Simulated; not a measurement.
Pair distribution function (O-Sn) of SnO2 (rutile type), cell Sn24O48, with the crystal as the starting point, held near 4 GPa [in the run: it stayed crystalline; mean temperature 291 K (target 300 K); density 6.76 g/cm³, volume +3 % from the start crystal's; Γ point only, which a denser mesh shifts by 0.4 GPa in pressure and 0.01 eV/Å in forces], from MD at 291 K. The numbers are results of PBE (plane waves, PAW), not measurements. Volume per atom 12.34 Å³, mean pressure 3.9 GPa.

(r (Å), g(r)): (1.26, 0.00); (1.30, 0.00); (1.34, 0.00); (1.38, 0.00); (1.42, 0.00); (1.46, 0.00); (1.50, 0.00); (1.54, 0.00); (1.58, 0.00); (1.62, 0.00); (1.66, 0.00); (1.70, 0.00); (1.74, 0.00); (1.78, 0.00); (1.82, 0.00); (1.86, 0.00); (1.90, 0.00); (1.94, 0.15); (1.98, 1.90); (2.02, 8.28); (2.06, 16.0); (2.10, 14.6); (2.14, 7.36); (2.18, 2.21); (2.22, 0.42); (2.26, 0.06); (2.30, 0.01); (2.34, 0.00); (2.38, 0.00); (2.42, 0.00); (2.46, 0.00); (2.50, 0.00); (2.54, 0.00); (2.58, 0.00); (2.62, 0.00); (2.66, 0.00); (2.70, 0.00); (2.74, 0.00); (2.78, 0.00); (2.82, 0.00); (2.86, 0.00); (2.90, 0.00); (2.94, 0.00); (2.98, 0.00); (3.02, 0.00); (3.06, 0.00); (3.10, 0.00); (3.14, 0.00); (3.18, 0.00); (3.22, 0.00); (3.26, 0.01); (3.30, 0.02); (3.34, 0.06); (3.38, 0.14); (3.42, 0.33); (3.46, 0.55); (3.50, 0.91); (3.54, 1.20); (3.58, 1.46); (3.62, 1.65); (3.66, 1.66); (3.70, 1.59); (3.74, 1.66); (3.78, 2.17); (3.82, 2.46); (3.86, 2.31); (3.90, 1.63); (3.94, 0.92); (3.98, 0.39); (4.02, 0.19); (4.06, 0.26); (4.10, 0.53); (4.14, 0.95); (4.18, 1.51); (4.22, 2.21); (4.26, 2.49); (4.30, 2.46); (4.34, 2.13); (4.38, 1.59); (4.42, 0.97); (4.46, 0.51); (4.50, 0.26); (4.54, 0.12); (4.58, 0.23); (4.62, 0.53); (4.66, 0.94); (4.70, 1.35); (4.74, 1.58)

Problem. From the above, determine where the first shell ends and the number of neighbours in it.

Solution. g is nil from 2.34 to 3.22 Å, so any cut there serves; 3.0 Sn round each O and 6.0 O round each Sn in the shell, from n = 4πρ∫r²g(r)dr.
